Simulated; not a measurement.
How the smallest direct gap on the k points sampled of KNbO₃ (Amm2, No. 38) moves with the method

No measured value is used here.

```json
[
 {"level (code)": "dielectric-dependent PBEsol hybrid", "value (eV)": "4.30"},
 {"level (code)": "HSE06", "value (eV)": "[?]"},
 {"level (code)": "PBE0", "value (eV)": "4.96"},
 {"level (code)": "r²SCAN0", "value (eV)": "5.29"}
]
```

Problem. Fill in the missing entries.

Solution. 
- HSE06, value (eV): 4.23

At these levels the smallest gap is indirect and lower: dielectric-dependent PBEsol hybrid 3.42, HSE06 3.32, PBE0 4.07, r²SCAN0 4.38 eV. Computed values are for a static lattice. Spin–orbit coupling is included only where a level's name says +SOC; with heavier elements it mostly lowers gaps and can invert bands.  Values are at the PBEsol cell. Cutoffs differ between the levels. The program's density-functional and Hartree–Fock values are scalar-relativistic unless marked +SOC, with PAW data made under PBE.
